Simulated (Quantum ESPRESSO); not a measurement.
Checking a run of Quantum ESPRESSO on SrMg₆Zr (Amm2, 8 atoms in the cell). The aim is a self-consistent single point with DFT, PBEsol, plane waves, SSSP 1.1.2 efficiency (PBE) pseudopotentials.

Cell that was meant: a = 5.2755 Å, b = 6.5972 Å, c = 6.5972 Å, α = 63.59°, β = 90.00°, γ = 90.00°.

Part of the input:

```fortran
/
&system
   ibrav = 0
   nat = 7
   ntyp = 3
   ecutwfc = 40
   ecutrho = 320
```

Output, abridged:

```
     file Mg.pbe-n-kjpaw_psl.0.3.0.UPF: wavefunction(s)  3S renormalized

     Message from routine setup:
   [... lines left out ...]
        k(    2) = (   0.0000000  -0.2529420   0.1568099), wk =   0.2222222
        k(    3) = (   0.0000000   0.0000000   0.3136199), wk =   0.1111111
   [... 9 lines left out ...]

     Dense  grid:   134201 G-vectors     FFT dimensions: (  60,  72,  72)

     Smooth grid:    47337 G-vectors     FFT dimensions: (  45,  54,  54)

     Initial potential from superposition of free atoms

     starting charge      21.9608, renormalised to      22.0000

     negative rho (up, down):  6.423E-02 0.000E+00
     Self-consistent Calculation

     iteration #  1     ecut=    40.00 Ry     beta= 0.70

     Threshold (ethr) on eigenvalues was too large:
     Diagonalizing with lowered threshold

     negative rho (up, down):  6.505E-02 0.000E+00

     total energy              =    -266.37667156 Ry
     estimated scf accuracy    <       0.05307973 Ry

     iteration #  2     ecut=    40.00 Ry     beta= 0.70

     negative rho (up, down):  6.552E-02 0.000E+00

     total energy              =    -266.38116040 Ry
     estimated scf accuracy    <       0.01648015 Ry

     iteration #  3     ecut=    40.00 Ry     beta= 0.70

     negative rho (up, down):  6.608E-02 0.000E+00

     total energy              =    -266.38518068 Ry
     estimated scf accuracy    <       0.00287508 Ry

   [... 8 blocks of this kind left out ...]

     iteration # 12     ecut=    40.00 Ry     beta= 0.70

     negative rho (up, down):  6.612E-02 0.000E+00

     total energy              =    -266.38613153 Ry
     estimated scf accuracy    <          1.1E-11 Ry

     iteration # 13     ecut=    40.00 Ry     beta= 0.70

     negative rho (up, down):  6.612E-02 0.000E+00
     End of self-consistent calculation

     the Fermi energy is     3.3945 ev

!    total energy              =    -266.38613153 Ry
     estimated scf accuracy    <          1.2E-12 Ry
     smearing contrib. (-TS)   =      -0.01884862 Ry
     internal energy E=F+TS    =    -266.36728291 Ry

     convergence has been achieved in  13 iterations

     negative rho (up, down):  6.612E-02 0.000E+00

     Forces acting on atoms (cartesian axes, Ry/au):

     atom    1 type  1   force =     0.00000000    0.00000000    0.00389690
     atom    2 type  2   force =     0.00000000   -0.00920858   -0.00692104
     atom    3 type  2   force =     0.00000000    0.00920858   -0.00692104
     atom    4 type  2   force =     0.00000000    0.00000000    0.00057872
   [... lines left out ...]
     Total force =     0.017613     Total SCF correction =     0.000001
   [... lines left out ...]

     negative rho (up, down):  6.612E-02 0.000E+00
          total   stress  (Ry/bohr**3)                   (kbar)     P=       -3.40
  -0.00001048   0.00000000   0.00000000           -1.54        0.00        0.00
   0.00000000   0.00004262   0.00000000            0.00        6.27        0.00
   0.00000000   0.00000000  -0.00010152            0.00        0.00      -14.93

   JOB DONE.
```

Task: Can these results be used? Check the input.

Result: The run is not sound. The fault is an atom count that does not match the list of atoms. The program trusts the stated count: too many runs off the end of the list, too few drops the atoms at the end of the list, here the Zr atom, with only a warning that the line was ignored. To fix it, make the count match the list. The run converged in 13 iterations without an error; against the sound input the pressure goes from -1.07 to -0.34 GPa and the largest force goes from 0.112 to 0.296 eV/Å. The full log also holds: “Warning: card ZR    0.00000000    0.00000000   18.09899186 ignored”.

An input that runs soundly differs in these lines (not the only fix; some lines may just follow from the change or write a value another way):
```diff
-   nat = 7
+   nat = 8
```

With that input, the run converged in 18 iterations: free energy E − TS -4971.4913 eV; Fermi level (on the code's own zero) 5.23 eV; pressure -1.07 GPa; largest force (vector length) 0.112 eV/Å (DFT, PBEsol, plane waves, SSSP 1.1.2 efficiency (PBE) pseudopotentials).

On the sound input: the starting cell comes from a database of computed structures (which also holds hypothetical and non-ambient phases and stackings), without a prior relaxation at this level.
